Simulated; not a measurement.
C on the 1x1 (111) surface of fcc Ir, one in a 1x1 cell, started at the site 'hollow Ir-Ir-Ir over Ir at depth 4.4 Å'

Level of theory: PBE (plane waves to 420 eV, PAW).

Slab: 5 atoms, 6.6 Å thick at the start under the adsorbate (thin: gaps and levels are the slab's own); k 12x12x1, smearing 0.1 eV, dipole-corrected; 2 atoms held, the rest relaxed; symmetry of the start imposed; no spin, no spin-orbit, no U, no dispersion correction. At the end it is bonded to 3 Ir. In PBE this state lies 0.05 eV over the lowest of the starts that converged ('hollow Ir-Ir-Ir over Ir at depth 2.2 Å').

The adsorption energy against an atom of graphite is 2.37 eV and the work function of the top face comes out as 6.03 eV. The change of the work function comes out as 0.54 eV, the change of the step from the bottom to the top vacuum level, against the clean slab is 0.61 eV and the energy released by relaxation is 0.66 eV. The height of the binding atom over the mean of the host atoms within 0.3 Å of the top one comes out as 1.199 Å, the distance from the binding atom to the nearest Ir of each layer, from the top layer down, is 1.98 Å, 3.97 Å, 5.82 Å and the largest move of a host atom is 0.22 Å. The caution comes out as the clean host was not checked against rearrangement in a larger or rattled cell and the cost is very roughly 23 core-seconds.

A negative adsorption energy means that the adsorbate is more stable on the surface than in its reference.
